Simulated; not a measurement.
W under a change: 1 layer

Consider W in the bcc (W type) structure (space group Im-3m, No. 229; a = 3.1837 Å). Axes: x, y, z lie along the cube axes.

It is then changed as follows: a free-standing slab of 1 layer (1 atom, 1 a layer) is cut normal to [110], with 15 Å of vacuum and the in-plane cell held at bulk; forces were under the threshold from the start, so the atoms kept their bulk positions.

The values are results of PBE/PAW, no SOC, earlier PAW set, not measurements. Settings: 18×18×1 k-points, 0.05 eV Fermi–Dirac smearing, for the changed cell.

| quantity | base | changed | shift |
|---|---|---|---|
| layer's space group (with vacuum) | – | Cmmm (No. 65) | – |
| band gap | zero | zero | – |

Cost of the whole job for the changed cell (relaxation, final SCF and bands): very roughly 15 core-seconds.

No phonon test of stability was made. All final runs are without spin polarisation.
